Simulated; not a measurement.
Consider Hf in the hcp (Mg type) structure (space group P6_3/mmc, No. 194; a = 3.2042 Å, c = 5.0691 Å).

(Cell as relaxed with PBE.)

Levels (PAW): PBE (420 eV, scalar-relativistic without spin-orbit coupling); PBEsol (420 eV, no SOC).

Each level relaxes its own structure.

```tsv
base	PBE	PBEsol
volume per atom	22.54 Å³	21.61 Å³
lattice parameter a	3.204 Å	3.159 Å
band gap	zero	zero
```

Modification: every Hf is replaced by Ce, then cell and atoms are relaxed. The result is a hypothetical hcp cerium; at ambient pressure the real metal is fcc or double-hcp.

```
quantity                           PBE   PBEsol
-----------------------------  -------  -------
shortest interatomic distance  3.304 Å  3.126 Å
c/a ratio                        1.726    1.797
band gap                          zero     zero
```

PBE's shortest interatomic distance lies 0.178 Å above PBEsol's (5.7 %); PBE's c/a ratio lies 0.0716 below PBEsol's; the two agree on the band gap. Neither level is exact; PBEsol is the comparison here, not a measurement.

Open 4f shells without U are poorly described, and the f state was not checked. Whether these cells are dynamically stable was not tested. Starting moments died away, wholly or in part, for Hf → Ce; another magnetic solution may exist. The final runs are not spin-polarised.
